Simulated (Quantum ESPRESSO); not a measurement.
**One base run on InPt (R-3m, 2 atoms in the cell) and variants with one or more settings moved**

```
CELL_PARAMETERS angstrom
      1.58086     0.91271     4.32430
     -1.58086     0.91271     4.32430
      0.00000    -1.82542     4.32430
ATOMIC_POSITIONS crystal
  In 0.50000 0.50000 0.50000
  Pt 0.00000 0.00000 0.00000
```

Base run A: LDA (PZ), GBRV 1.5 ultrasoft (LDA) pseudopotentials (Quantum ESPRESSO), self-consistent single point.

Its settings: ecutwfc = 40 Ry; ecutrho = 320 Ry; occupations = smearing; smearing = gauss; degauss = 0.0073499 Ry; potentials = {In: in_lda_v1.4.uspp.F.UPF, Pt: pt_lda_v1.4.uspp.F.UPF}; K_POINTS = automatic 10 10 10 0 0 0; conv_thr = 1e-10 Ry; mixing_beta = 0.5.

The starting cell comes from a database of computed structures (which also holds hypothetical and non-ambient phases and stackings), without a prior relaxation at this level. Its lattice was rescaled by a random factor within 2.5 % of one. Spin polarisation is off. In the base run, with a pressure of about -12 GPa the cell is away from its equilibrium volume at this level.

ΔF is the free energy per atom less that of run A. A dash stands where there is no value to compare (another energy zero or no entropy term, no result, no spin, no clean gap, or a mesh too coarse for one). Total energies depend on the potentials, the functional and any Hubbard or dispersion term, so they are compared only between runs that share all of them.

Run A gave: pressure (GPa) -11.72; k-points 116.

Runs:
- B: lattice scaled by 1.015
- C: smearing: gauss → fd; degauss: 0.0073499 Ry → 0.0036749 Ry
- D: K_POINTS: automatic 10 10 10 0 0 0 → automatic 10 10 10 0 0 1
- E: ecutrho: 320 Ry → 400 Ry
- F: ecutwfc: 40 Ry → 55 Ry; ecutrho: 320 Ry → 440 Ry; pseudopotentials: {In: in_lda_v1.4.uspp.F.UPF, Pt: pt_lda_v1.4.uspp.F.UPF} → {In: In.pbe-dn-rrkjus_psl.0.2.2.UPF, Pt: pt_pbe_v1.4.uspp.F.UPF}; input_dft: default → vdw-df2 [vdW-DF2]
- G: conv_thr: 1e-10 Ry → 7.3e-05 Ry
- H: ecutwfc: 40 Ry → 46 Ry; ecutrho: 320 Ry → 368 Ry
- I: ecutwfc: 40 Ry → 55 Ry; ecutrho: 320 Ry → 440 Ry; pseudopotentials: {In: in_lda_v1.4.uspp.F.UPF, Pt: pt_lda_v1.4.uspp.F.UPF} → {In: In.pbe-dn-rrkjus_psl.0.2.2.UPF, Pt: pt_pbe_v1.4.uspp.F.UPF}; input_dft: default → vdw-df-ob86 [optB86b-vdW]
- J: mixing_mode: default → TF
- K: conv_thr: 1e-10 Ry → 1e-05 Ry

**Question.** What does run I change against A?

**Answer.** The pressure goes from -11.72 to -3.47 GPa.

**Question.** What does run H change against A?

**Answer.** The free energy drops by 28.2 meV/atom and the pressure goes from -11.72 to -11.27 GPa.

| run | ΔF (meV/atom) | pressure (GPa) | k-points |
|---|---|---|---|
| A | 0.00 | -11.72 | 116 |
| B | 68.0 | -15.91 | 116 |
| C | -0.75 | -11.70 | 116 |
| D | -5.1 | -11.58 | 275 |
| E | 0.00 | -11.72 | 116 |
| F | – | 13.03 | 116 |
| G | 0.11 | -11.16 | 116 |
| H | -28.2 | -11.27 | 116 |
| I | – | -3.47 | 116 |
| J | 0.00 | -11.72 | 116 |
| K | 0.00 | -11.66 | 116 |
